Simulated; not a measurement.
Consider the energy of one form of HfC, with its lattice relaxed, over another held in a stretched lattice. The value is E(A) − E(B), in meV per atom.

A: HfC (P6₃mc), 4 atoms in the cell; this is a structure built by hand that this text hasn't matched to a measured one, k-point mesh 12×12×6 on the run's own vectors.
```
CELL_PARAMETERS angstrom
      3.85155     0.00000     0.00000
     -1.92577     3.33554     0.00000
      0.00000     0.00000     4.64279
ATOMIC_POSITIONS crystal
  Hf 0.33333 0.66667 0.94155
  Hf 0.66667 0.33333 0.44155
  C  0.33333 0.66667 0.43345
  C  0.66667 0.33333 0.93345
```

B: HfC (rock salt, Fm-3m), 2 atoms in the cell, strained: lattice held at the given values, which are clearly larger than its equilibrium ones and raise its energy, k-point mesh 11×11×11 on the run's own vectors.
```yaml
crystal:
  lattice:
    - [3.40801, 0.00000, 0.00000]
    - [1.70400, 2.95142, 0.00000]
    - [1.70400, 0.98381, 2.78263]
  atoms:
    - { symbol: Hf, position: [0.00000, 0.00000, 0.00000] }
    - { symbol: C, position: [0.50000, 0.50000, 0.50000] }
```

All numbers come from an electronic-structure code, plane waves with PAW, its PAW set soft_1, cutoff 420 eV, 500 eV for r2SCAN. The structures are at rest with PBE, within the held lattices; other levels are single points on them. Neutral cells; Fermi-Dirac smearing of at most 0.05 eV in the solids, energies taken to zero width. The lattices are those relaxed with PBE or held as stated, so at other levels the solids can be strained, which adds to the spread. A dispersion term (D3(BJ), or D4 for r2SCAN) was computed beside these levels and is taken off wherever the name lacks it. Static lattices, no vibrational contributions. Spin-orbit coupling is left out. Since only B is stretched, the value isn't the energy between the two relaxed forms, which would be clearly more positive. No phonons were computed, so the higher form may be unstable once its symmetry is let go.

**Question.** What is the computed value (r2SCAN)?

**Answer.** 141 meV/atom for A less B, so HfC (rock salt, Fm-3m) (B) lies lower even when stretched.

**Question.** What do the other levels give, and how wide is the spread?

**Answer.** 
| Level | value (meV/atom) | less r2SCAN |
|---|---|---|
| PBE | 167 | 26 |

The levels span 26 meV/atom, from r2SCAN (141) to PBE (167).
